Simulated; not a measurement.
Fe, element substitutions

Base system: Fe in the hcp (Mg type) structure (space group P6_3/mmc, No. 194; a = 2.4289 Å, c = 3.8416 Å; non-magnetic; a cell from a computed database, its experimental status unchecked).

Each row replaces one element on all its sites; cell and atoms are relaxed.

Level of theory: PBEsol (plane waves to 420 eV, PAW, no SOC).

```json
[
 {"variant": "base", "c/a ratio": "1.582", "volume per atom": "9.81 Å³"},
 {"variant": "Fe → Co", "c/a ratio": "1.615", "volume per atom": "10.38 Å³"},
 {"variant": "Fe → Al", "c/a ratio": "1.668", "volume per atom": "16.32 Å³"},
 {"variant": "Fe → Rh", "c/a ratio": "1.613", "volume per atom": "13.56 Å³"}
]
```

Other magnetic orders, which the real material may have, were not ruled out. Stability against distortions to lower symmetry was not tested. For Al and Rh in this form, whether it has been made was not checked. Starting moments died away, wholly or in part, for the base; another magnetic solution may exist. Spin-polarised in the final run: Co; the other runs are not. This is not the structure that Fe has at room temperature and ambient pressure. This is not the structure that Al has at room temperature and ambient pressure. This is not the structure that Rh has at room temperature and ambient pressure.

The program is a quantum-chemistry and plane-wave code.
